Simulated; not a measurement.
```
CELL_PARAMETERS angstrom
      3.75073     0.00000     0.00000
     -1.87536     3.24822     0.00000
      0.00000     0.00000     6.16148
ATOMIC_POSITIONS crystal
  Zn 0.33333 0.66667 0.00055
  Zn 0.66667 0.33333 0.50055
  S  0.33333 0.66667 0.37445
  S  0.66667 0.33333 0.87445
```

Method: r2SCAN with spin-orbit coupling, rigid bands (plane waves, PAW). Condition of this run: hydrostatic pressure of 2 GPa (compression positive) (the target of the relaxation). Cell: cell and atoms relaxed with PBEsol, then loaded as said.

Question: Predict the electron conductivity mass (n e² τ/σ) at 300 K, by direction if it differs.

Answer: 0.23 (x), 0.23 (y), 0.191 (z) mₑ.

Question: What conductivity effective mass do dilute holes have at 300 K?

Answer: 0.99 (x), 0.99 (y), 1.47 (z) mₑ.

Question: And the band gap?

Answer: 2.96 eV at this level; semilocal functionals usually fall short of the measured gap.

Rigid bands, one relaxation time for all states, no polarons. Geometry: cell and atoms relaxed with PBEsol.

ZnS under load (space group P6_3mc) is not the form stable at room temperature and pressure; it is a metastable, high-pressure, high- or low-temperature or hypothetical form.
